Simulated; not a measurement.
Base system: SnAs in the rock salt structure (space group Fm-3m, No. 225; a = 5.714 Å; relaxed with 0.1 eV smearing). Axes: x, y, z lie along the cube axes.

Level of theory: PBEsol, scalar-relativistic without spin-orbit coupling.

Now apply this change: uniaxial strain ε_yy = +1.26 %, all other strain components held at zero, atoms relaxed at fixed cell.

### Question
Predict the stress tensor and what it implies for the stiffness.

### Answer
Stress of the strained cell less that of the base (GPa, compression positive):
```
   -0.3     0.0     0.0
    0.0    -1.9     0.0
    0.0     0.0    -0.3
```

Then −Δσ_ii/ε with ε = 0.0126 gives secant stiffness values (nonlinear terms included at this strain): C22 ≈ 151 GPa, C12 ≈ 27 GPa and C23 ≈ 27 GPa.

No phonon test of stability was made. The final runs are not spin-polarised.
